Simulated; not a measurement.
Start from Ir in the fcc (Cu type) structure (space group Fm-3m, No. 225; a = 3.872 Å; relaxed with 0.1 eV smearing). Axes: x, y, z lie along the cube axes.

Structures relaxed with PBE, scalar-relativistic without spin-orbit coupling.

Base:

Simulated powder pattern, Cu Kα1, λ = 1.54056 Å (kinematic, ideal powder, no thermal factors, no anomalous dispersion; the 8 strongest lines at most, above 2 %, up to 2θ = 90°):

```
2θ (°)  I/Imax (%)    hkl
------  ----------  -----
40.32          100  (111)
46.90           49  (200)
68.49           33  (220)
82.58           40  (311)
87.14           12  (222)
```

Modification: tensile biaxial strain of 1.25 % in the plane normal to [111], as in epitaxy on a mismatched substrate; the out-of-plane cell vector and the atoms relax.

After the change:

Simulated powder pattern, Cu Kα1, λ = 1.54056 Å (kinematic, ideal powder, no thermal factors, no anomalous dispersion; the 8 strongest lines at most, above 2 %, up to 2θ = 90°):

```json
[
 {"2θ (°)": "39.88", "I/Imax (%)": "100", "hkl": "(1 1 -1)"},
 {"2θ (°)": "40.58", "I/Imax (%)": "32", "hkl": "(111)"},
 {"2θ (°)": "46.59", "I/Imax (%)": "65", "hkl": "(200)"},
 {"2θ (°)": "67.53", "I/Imax (%)": "22", "hkl": "(2 0 -2)"},
 {"2θ (°)": "68.50", "I/Imax (%)": "21", "hkl": "(220)"},
 {"2θ (°)": "81.40", "I/Imax (%)": "13", "hkl": "(1 1 -3)"},
 {"2θ (°)": "81.86", "I/Imax (%)": "27", "hkl": "(3 1 -1)"},
 {"2θ (°)": "82.77", "I/Imax (%)": "13", "hkl": "(311)"}
]
```

The indices refer to the base's conventional cell; one index is shown for lines that coincide. The space group is now R-3m (No. 166).

Whether these cells are dynamically stable was not tested. The final runs are not spin-polarised.
